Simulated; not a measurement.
A structure of (Ge,Sn) alloy cell Sn23Ge4 (diamond start) off equilibrium:

```xyz
54
Lattice="-0.0955 9.7471 9.7576 9.7479 -0.0879 9.7501 9.7602 9.7519 -0.1002" Properties=species:S:1:pos:R:3 pbc="T T T"
Sn    -0.0759     0.0108    -0.0125
Sn     3.2049     3.2404    -0.0386
Sn     6.5333     6.5410    -0.0907
Sn     3.2467    -0.0519     3.2620
Ge     6.5197     3.1809     3.2347
Sn     9.7574     6.4699     3.1642
Ge     6.5064    -0.0675     6.5002
Sn     9.7224     3.1447     6.4770
Sn    13.0218     6.4576     6.4076
Ge    -0.0714     3.2362     3.2168
Sn     3.2165     6.6519     3.1819
Ge     6.3797     9.6938     3.2376
Sn     3.2295     3.1804     6.5432
Sn     6.3727     6.5150     6.3948
Sn     9.7626     9.6976     6.4236
Sn     6.4754     3.1303     9.7368
Sn     9.8085     6.4594     9.7771
Sn    12.9362     9.6350     9.7034
Ge    -0.1108     6.5048     6.5096
Ge     3.2542     9.6753     6.3517
Sn     6.4181    13.0439     6.3925
Sn     3.1833     6.4321     9.7591
Sn     6.4101     9.6968     9.7331
Sn     9.7081    13.0035     9.6828
Sn     6.3996     6.4070    13.0351
Sn     9.7426     9.6253    12.9394
Sn    12.9590    12.9560    12.9458
Sn     1.5806     1.6801     1.6760
Sn     5.0027     4.8093     1.6298
Sn     8.0538     8.1400     1.6594
Sn     4.9986     1.5884     4.8621
Sn     8.0871     4.8084     4.7288
Sn    11.3759     8.0652     4.8114
Sn     8.0628     1.5093     8.0667
Sn    11.4057     4.8445     8.0769
Sn    14.6659     8.1088     7.9957
Sn     1.4552     4.8671     4.9458
Ge     4.8562     8.3023     4.8457
Sn     8.0701    11.3516     4.7472
Sn     4.7953     4.8754     8.1423
Sn     8.0985     8.1379     8.0892
Sn    11.3151    11.3519     8.0878
Sn     8.1408     4.7709    11.4351
Ge    11.3618     8.1089    11.3156
Sn    14.6087    11.2563    11.4096
Sn     1.6206     8.0774     8.0095
Sn     4.7726    11.2760     8.0287
Sn     8.1516    14.6786     8.0547
Sn     4.7915     8.0883    11.3595
Sn     8.0210    11.4362    11.3660
Sn    11.2956    14.5885    11.2962
Sn     8.0545     8.0486    14.7275
Sn    11.4229    11.2674    14.6108
Sn    14.5305    14.5668    14.5540
```

Method: PBE (plane waves to 420 eV, PAW). Scalar-relativistic, without spin–orbit coupling. Its k-point mesh 2×2×2 shifted by 0.5, 0.5, 0.5, Fermi–Dirac width 0.01 eV.

Task: What forces act on the atoms (eV/Å, in the order given), and what is the pressure?

Result: 
| atom | Fx | Fy | Fz |
|---|---|---|---|
| Sn1 | 0.428 | -0.367 | 0.078 |
| Sn2 | 0.527 | -0.137 | 0.037 |
| Sn3 | -0.055 | -0.289 | 0.037 |
| Sn4 | 0.020 | 0.270 | -0.008 |
| Ge5 | -0.010 | 0.048 | -0.115 |
| Sn6 | -0.144 | -0.099 | -0.020 |
| Ge7 | 0.021 | -0.039 | -0.187 |
| Sn8 | 0.172 | 0.117 | -0.350 |
| Sn9 | -0.001 | -0.087 | 0.108 |
| Ge10 | 0.062 | -0.090 | 0.486 |
| Sn11 | 0.070 | -0.213 | 0.373 |
| Ge12 | 0.139 | 0.061 | 0.293 |
| Sn13 | -0.110 | 0.042 | -0.448 |
| Sn14 | 0.077 | 0.245 | -0.248 |
| Sn15 | -0.376 | 0.276 | -0.126 |
| Sn16 | -0.195 | 0.186 | 0.205 |
| Sn17 | -0.175 | 0.306 | 0.127 |
| Sn18 | -0.069 | 0.022 | 0.211 |
| Ge19 | 0.182 | -0.039 | 0.023 |
| Ge20 | 0.076 | -0.027 | 0.135 |
| Sn21 | 0.281 | -0.374 | 0.387 |
| Sn22 | -0.289 | 0.259 | -0.045 |
| Sn23 | 0.179 | 0.315 | -0.053 |
| Sn24 | -0.343 | -0.254 | -0.036 |
| Sn25 | 0.299 | 0.199 | -0.126 |
| Sn26 | -0.066 | 0.060 | -0.110 |
| Sn27 | -0.250 | -0.195 | -0.170 |
| Sn28 | -0.321 | 0.009 | 0.099 |
| Sn29 | -0.382 | 0.152 | 0.150 |
| Sn30 | -0.139 | 0.526 | -0.009 |
| Sn31 | 0.052 | -0.055 | 0.171 |
| Sn32 | -0.215 | -0.122 | 0.379 |
| Sn33 | 0.105 | 0.121 | -0.065 |
| Sn34 | -0.194 | -0.146 | -0.149 |
| Sn35 | -0.212 | -0.051 | -0.024 |
| Sn36 | 0.165 | 0.305 | -0.004 |
| Sn37 | 0.077 | 0.200 | -0.497 |
| Ge38 | -0.154 | -0.266 | -0.198 |
| Sn39 | 0.048 | 0.028 | -0.489 |
| Sn40 | 0.514 | -0.234 | -0.085 |
| Sn41 | 0.040 | -0.517 | 0.061 |
| Sn42 | 0.307 | -0.193 | 0.031 |
| Sn43 | 0.085 | -0.060 | -0.082 |
| Ge44 | -0.005 | -0.163 | 0.060 |
| Sn45 | 0.265 | -0.224 | -0.211 |
| Sn46 | -0.300 | 0.297 | -0.189 |
| Sn47 | -0.314 | 0.142 | -0.198 |
| Sn48 | -0.154 | 0.282 | -0.418 |
| Sn49 | 0.060 | -0.114 | 0.228 |
| Sn50 | -0.004 | -0.273 | 0.294 |
| Sn51 | 0.298 | 0.130 | 0.250 |
| Sn52 | 0.034 | 0.088 | 0.100 |
| Sn53 | -0.181 | -0.225 | 0.272 |
| Sn54 | 0.074 | 0.163 | 0.068 |

Pressure: 0.07 GPa.
